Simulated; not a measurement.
We look at the surface energy of the Ag(111) slab, the mean of its two faces. Reaction: 6 Ag (fcc) → cell A.

Cell A: a slab of Ag (fcc, Fm-3m) cut along (111), 6 atoms, hexagonal cell of 2.93 Å (7.5 Å²), symmetry P-3m1 within 0.02 Å, 11.9 Å thick under 16 Å of vacuum, in-plane vectors held at the crystal's; planes from bottom to top: Ag × 6; all atoms within 0.5 Å of the crystal's sites, in a cell too small to show a reconstruction; spin state with PBE: run without spin, k-point mesh 18×18×1.
```
CELL_PARAMETERS angstrom
      2.93342     0.00000     0.00000
     -1.46671     2.54042     0.00000
      0.00000     0.00000    27.97564
ATOMIC_POSITIONS crystal
  Ag 0.00000 0.00000 0.28707
  Ag 0.33333 0.66667 0.37224
  Ag 0.66667 0.33333 0.45732
  Ag 0.00000 0.00000 0.54268
  Ag 0.33333 0.66667 0.62776
  Ag 0.66667 0.33333 0.71293
```

Reference: Ag (fcc, Fm-3m), 1 atom in the cell, the relaxed perfect crystal repeated, atoms not moved again, k-point mesh 18×18×19 on the run's own vectors.

Plane-wave PAW calculations with the program, its PAW set soft_1, cutoff 420 eV, 500 eV for r2SCAN. The structures are at rest with PBE, within the held lattices; other levels are single points on them. Neutral cells; Fermi-Dirac smearing of at most 0.10 eV in the solids, energies taken to zero width. The lattices are those relaxed with PBE, so at other levels the solids can be strained, which adds to the spread. A dispersion term (D3(BJ), or D4 for r2SCAN) was computed beside these levels and is taken off wherever the name lacks it. Static lattices, no vibrational contributions. The structures are the rest points that the relaxations reached, not proven lowest. No correction for cell size.

Q: Predict the value from PBE.

A: 0.74 J/m², for 6 Ag (fcc) → cell A.

Q: How does the value move with the functional?

A: 
```csv
Method,value (J/m²),less PBE
PBE+D3(BJ),1.30,0.56
r2SCAN+D4,1.12,0.38
```

The levels shown span 0.56 J/m², from PBE (0.74) to PBE+D3(BJ) (1.30).
